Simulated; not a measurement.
O on the 1x1 (10-10) surface of wurtzite AlN (cut with top plane Al + N), one in a 2x1 cell, energies for each (31.4 Å²). Energies are against ½ O2(g), without zero-point or thermal terms; each row is named by its start (#2, #3: further inequivalent places of a kind).

Host crystal: wurtzite AlN, with a band gap (PBE, scalar-relativistic without spin-orbit coupling).

Method: PBE (plane waves to 420 eV, PAW).

Slab: 33 atoms, 8.9 Å thick at the start under the adsorbate (thin: gaps and levels are the slab's own); k 3x4x1, smearing 0.01 eV, dipole-corrected; 16 atoms held, the rest relaxed; each run with such symmetry as its start has; spin-polarised, no spin-orbit, no U, no dispersion correction.

A negative adsorption energy means that the adsorbate is more stable on the surface than in its reference. Starts that drift may end in the same place. Heights count from the host atoms within 0.3 Å of the top one. Moments of ungapped slabs depend on the mesh. The start top Al ended without a moment, unlike the other two with O bonded only to Al, so it may have missed a magnetic state of lower energy, and its adsorption energy may be too high.

```tsv
starting site	E_ads (eV)	height (Å)	nearest host atom (Å)	bonded to	change of the vacuum step (eV)	lateral drift (Å)	moment (μB)
top N (the adsorbate paired with a surface N atom)	-0.92	1.34	N 1.55	Al + N	1.22	0.8	0.0
top Al	0.45	1.87	Al 1.76	Al	2.09	0.5	0.0
top Al #2	-0.20	1.20	Al 1.86	2 Al	0.70	2.1	2.0
hollow Al-Al-N-N (the adsorbate paired with a surface N atom)	-0.92	1.34	N 1.55	Al + N	1.21	1.4	0.0
hollow beside Al (the adsorbate paired with a surface N atom)	-0.76	1.02	N 1.57	Al + N	0.64	0.8	0.0
bridge Al-Al-Al-N (span 3.1 Å)	-0.22	1.24	Al 1.83	2 Al	1.29	1.2	2.0
```
